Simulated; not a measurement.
Start from ZrS2 in the CdI2 type structure (space group P-3m1, No. 164; a = 3.675 Å, c = 5.861 Å; layered, stacked along the Cartesian z axis). Axes: x lies along a and z along c of the hexagonal cell.

Structures relaxed with DFT with r2SCAN+rVV10, PAW potentials and a 500 eV plane-wave cutoff, no spin-orbit coupling, earlier PAW set.

Base:

Simulated powder pattern, Mo Kα, λ = 0.71073 Å (kinematic, ideal powder, no thermal factors, no anomalous dispersion; the 14 strongest lines at most, above 2 %, up to 2θ = 40°):

```csv
2θ (°),I/Imax (%),hkl
6.95,74,(001)
12.82,20,(100)
14.60,100,(011)
18.98,66,(012)
22.30,32,(110)
23.39,21,(111)
24.65,24,(103)
26.76,18,(201)
29.44,18,(202)
30.79,8.0,(113)
33.48,9.3,(023)
35.11,15,(121)
36.14,15,(114)
37.25,17,(122)
```

One thing is altered: the cell is stretched by 1.98 % along z with no lateral relaxation; the atoms relax in the strained cell.

After the change:

Simulated powder pattern, Mo Kα, λ = 0.71073 Å (kinematic, ideal powder, no thermal factors, no anomalous dispersion; the 14 strongest lines at most, above 2 %, up to 2θ = 40°):

```tsv
2θ (°)	I/Imax (%)	hkl
6.82	81	(001)
12.82	20	(100)
14.54	100	(011)
18.78	68	(012)
22.30	33	(110)
23.35	22	(111)
24.30	26	(103)
26.73	18	(201)
29.31	18	(202)
30.51	7.3	(113)
33.22	9.9	(023)
35.08	15	(121)
35.70	15	(114)
37.14	17	(122)
```

The indices refer to the base's conventional cell; one index is shown for lines that coincide.

Whether these cells are dynamically stable was not tested.
